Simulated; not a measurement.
Take Li in the bcc (W type) structure (space group Im-3m, No. 229) as the base.

```
CELL_PARAMETERS angstrom
     -1.71726     1.71726     1.71726
      1.71726    -1.71726     1.71726
      1.71726     1.71726    -1.71726
ATOMIC_POSITIONS crystal
  Li 0.00000 0.00000 0.00000
```

Levels (PAW, earlier PAW set): PBEsol (420 eV, scalar-relativistic without spin-orbit coupling); r2SCAN (500 eV, no spin-orbit coupling).

The geometry is relaxed with PBEsol.

PBEsol pressure: 0.0 GPa

Predict the pressure from r2SCAN.

The pressure goes from zero to 0.5 GPa.

Single points use the geometry relaxed with PBEsol. Their cutoffs differ, which shifts pressures a little. Whether these cells are dynamically stable was not tested.
